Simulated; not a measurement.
## TiB2, response to strain

Start from TiB2 (space group P6/mmm, No. 191; a = 3.032 Å, c = 3.224 Å; relaxed with 0.1 eV smearing). Axes: x lies along a and z along c of the hexagonal cell.

Strains are applied to the cell and any free atomic positions relax.

Level of theory: PBE, PAW, 420 eV (no spin-orbit coupling).

Notes on the quantities. pressure: mean of the normal stresses, compression positive; energy relative to the base: free energy F.

| case | space group | pressure | volume per atom | energy relative to the base |
|---|---|---|---|---|
| base | P6/mmm (No. 191) | 0.0 GPa | 8.56 Å³ | 0 meV/atom |
| isotropic strain −4.20 % | P6/mmm (No. 191) | 42.0 GPa | 7.52 Å³ | +122 meV/atom |
| isotropic strain −2.33 % | P6/mmm (No. 191) | 20.7 GPa | 7.97 Å³ | +36 meV/atom |
| uniaxial strain ε_xx = +1.63 % | Cmmm (No. 65) | -4.2 GPa | 8.70 Å³ | +4.5 meV/atom |
| uniaxial strain ε_zz = −1.77 % | P6/mmm (No. 191) | (withheld) | 8.41 Å³ | (withheld) |
| uniaxial strain ε_zz = +1.37 % | P6/mmm (No. 191) | -2.9 GPa | 8.67 Å³ | +2.2 meV/atom |

### Question
What belongs in the blanks?

### Answer

- uniaxial strain ε_zz = −1.77 %, pressure: 4.1 GPa
- uniaxial strain ε_zz = −1.77 %, energy relative to the base: +3.9 meV/atom

Whether these cells are dynamically stable was not tested. All final runs are without spin polarisation.
